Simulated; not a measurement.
Starting geometry of a relaxation of a model of amorphous Si24Te36, as a machine-learned potential (CHGNet) left it. It is a model cell: composition and starting density were chosen by hand, and all elements were melted together.

```xyz
60
Lattice="12.2349 0.0000 0.0000 0.0000 12.2349 0.0000 0.0000 0.0000 12.2349" Properties=species:S:1:pos:R:3 pbc="T T T"
Si     2.2351     5.1918     6.4502
Si     6.3244     7.1901    10.2369
Si     9.1758    11.8233     5.2411
Si     4.8926     7.8841     5.1351
Si     2.0503     5.9287     1.8597
Si    11.4322    11.8632     9.1270
Si     3.6587    10.6877     2.9385
Si    10.2219     0.3563     3.2585
Si     0.9422     4.8215     8.3849
Si    10.2247    11.0170     7.2549
Si     3.2240     9.0504    11.8614
Si     3.8161     2.7339    10.5820
Si     2.6622     7.3608     5.6788
Si     2.1137     3.4249     4.8304
Si     6.8003     6.9716     6.2460
Si     9.2450     1.9731     1.8298
Si     0.1051     5.1160     0.7401
Si    10.4855     1.1927    10.6067
Si     8.4291     9.7941     4.2348
Si     9.5200     8.8168     8.0017
Si     4.7960     8.6141     2.8775
Si    12.0133     2.8402     7.8556
Si     3.8336     7.3199     1.1157
Si    11.2943     2.8020     5.6236
Te     1.1521     7.6656     3.5784
Te     8.7003     0.2753    12.1273
Te     4.2109     8.4125     9.4411
Te     3.3148    11.6740     5.2323
Te     7.7663    10.8112     8.4244
Te     7.2044     9.0004     2.0848
Te     5.3169     0.0744     1.8920
Te     8.4383     8.6228    10.4841
Te     0.0124    10.3357     5.7501
Te     4.1730     3.4042     6.4720
Te     1.2626     0.8069     8.1604
Te     5.0889    10.7530    11.5709
Te     6.0619     5.6685     4.1630
Te     6.6748     5.5436     8.3343
Te     5.2192     1.6019     8.7385
Te     5.6542    10.0929     6.3094
Te     9.6118     2.8651     8.9050
Te     9.2090     7.6591     5.4997
Te     2.4817     1.0353    11.8870
Te    11.2309     6.4747     8.5933
Te    10.1114     4.5349     1.9345
Te    12.1796     5.1068     4.8633
Te    11.7372     7.1355    11.5835
Te     6.2959     2.8313    11.1213
Te     1.6892    10.5455     1.2453
Te     5.8566     5.9848     0.2025
Te     3.2260     3.7843     2.5558
Te    10.2965    10.1349     2.3697
Te     0.2832     1.3885     3.7205
Te     1.6640     8.8089     7.5321
Te     7.1577     1.1104     5.4957
Te    12.1492     9.9641    10.6456
Te     8.8633     3.5159     5.7323
Te     2.7067     4.9963    10.2092
Te     6.9296     2.4156     2.7643
Te     0.0261     2.6677    11.8669
```

These are PBE-D3(BJ), scalar-relativistic without spin-orbit coupling, PAW (unnamed code default set, large-core Te) (plane waves to 420 eV) values and carry that method's errors. Sampling: one k-point at (1/4, 1/4, 1/4); Fermi-Dirac width 0.05 eV; no spin polarisation. The cell may change its volume, not its shape.

Cut-offs for bonds: Si-Si 2.62 Å, Si-Te 3.00 Å, Te-Te 3.31 Å.

Q: What does the relaxation do?

A: The energy falls by 112 meV/atom in 71 steps, and the largest force component goes from 1.20 to 0.030 eV/Å. The run converged. The volume changes by +0.2 %, to 1835.9 Å³ (the energy change holds a step of up to some meV/atom where a fresh plane-wave basis is taken at the new cell). Stress components of up to 1.0 GPa stay. Mean coordination at one set of cut-offs (metal atoms count anions alone where O, N, F or Cl are present): Si 4.21 to 4.08, Te 2.69 to 2.39. A later run seeded with moments lost them.

Q: Which 12 atoms move most, and how (Å, apart from the cell's own change and a common shift)?

A: 
```json
[
 {"atom": "Si14", "dx": "-0.55", "dy": "0.03", "dz": "-1.73"},
 {"atom": "Te34", "dx": "-1.27", "dy": "-0.64", "dz": "-1.02"},
 {"atom": "Te36", "dx": "0.23", "dy": "1.22", "dz": "0.98"},
 {"atom": "Te47", "dx": "0.69", "dy": "-0.70", "dz": "1.21"},
 {"atom": "Te31", "dx": "-0.76", "dy": "0.56", "dz": "1.04"},
 {"atom": "Te27", "dx": "0.02", "dy": "1.26", "dz": "0.33"},
 {"atom": "Te59", "dx": "-0.20", "dy": "0.48", "dz": "-1.17"},
 {"atom": "Si17", "dx": "0.00", "dy": "-1.15", "dz": "0.53"},
 {"atom": "Si20", "dx": "0.91", "dy": "-0.23", "dz": "0.77"},
 {"atom": "Si11", "dx": "0.64", "dy": "0.83", "dz": "0.42"},
 {"atom": "Te51", "dx": "0.34", "dy": "0.53", "dz": "-0.88"},
 {"atom": "Te39", "dx": "-0.51", "dy": "0.51", "dz": "-0.73"}
]
```
